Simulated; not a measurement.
The reference is CoSi2 in a hypothetical AlB2-type structure, not its real cubic fluorite-type one (space group P6/mmm, No. 191; a = 4.120 Å, c = 2.479 Å; relaxed with 0.1 eV smearing). Axes: x lies along a and z along c of the hexagonal cell.

Method: PBEsol, PAW, cutoff 420 eV, spin-orbit coupling left out.

Now apply this change: a pure shear with ε_xy = ε_yx = -0.0353, atoms relaxed at fixed cell.

Stress of the strained cell less that of the base (GPa, compression positive):
```
    0.5    -3.9     0.0
   -3.9     0.3     0.0
    0.0     0.0     0.9
```

Problem. Which secant stiffness values (nonlinear terms included at this strain) does this give?

Solution. With tension counted positive, σ/γ with γ = 2ε = -0.0706: C66 ≈ -55 GPa.

The negative value means that the hexagonal cell is unstable to this shear: with its atoms relaxed, the strained cell lies lower in energy. No spin polarisation for CoSi2.
